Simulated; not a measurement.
A set of cells, compared by their band gap.

Cell A: BN (rock salt, Fm-3m), 2 atoms in the cell; this is a structure built by hand that this text hasn't matched to a measured one, k-point mesh 18×18×18 on the run's own vectors.
```yaml
crystal:
  lattice:
    - [0.00000, 1.75171, 1.75171]
    - [1.75171, 0.00000, 1.75171]
    - [1.75171, 1.75171, 0.00000]
  atoms:
    - { symbol: B, position: [0.00000, 0.00000, 0.00000] }
    - { symbol: N, position: [0.50000, 0.50000, 0.50000] }
```

Cell B: AlN (rock salt, Fm-3m), 2 atoms in the cell; this is a structure built by hand that this text hasn't matched to a measured one, k-point mesh 14×14×14 on the run's own vectors.
```xyz
2
Lattice="0.0000 2.0352 2.0352 2.0352 0.0000 2.0352 2.0352 2.0352 0.0000" Properties=species:S:1:pos:R:3 pbc="T T T"
Al     0.0000     0.0000     0.0000
N      2.0352     2.0352     2.0352
```

Cell C: GaN (rock salt, Fm-3m), 2 atoms in the cell; this is a structure built by hand that this text hasn't matched to a measured one, k-point mesh 14×14×14 on the run's own vectors.
```yaml
crystal:
  lattice:
    - [0.00000, 2.13406, 2.13406]
    - [2.13406, 0.00000, 2.13406]
    - [2.13406, 2.13406, 0.00000]
  atoms:
    - { symbol: Ga, position: [0.00000, 0.00000, 0.00000] }
    - { symbol: N, position: [0.50000, 0.50000, 0.50000] }
```

Plane-wave PAW calculations with the program, its default PAW set, cutoff 500 eV. The structures are at rest with PBE; other levels are single points on them. Neutral cells; Fermi-Dirac smearing of at most 0.05 eV in the solids, energies taken to zero width. The lattices are those relaxed with PBE, so at other levels the solids can be strained. The runs are scalar-relativistic, without spin-orbit coupling. A dispersion term ran beside these levels; it doesn't touch the electrons. Gaps are highest filled to lowest empty Kohn-Sham level on the run's k-point mesh, states of defects and surfaces included; edges off the mesh make the true gap smaller, and under 0.08 eV counts as none.

Give the band gap (eV) at the level r2SCAN, cell by cell.


```tsv
cell	r2SCAN
A	1.26 (indirect)
B	5.28 (indirect)
C	0.93 (indirect)
```

With r2SCAN the value is lowest for C and highest for B.
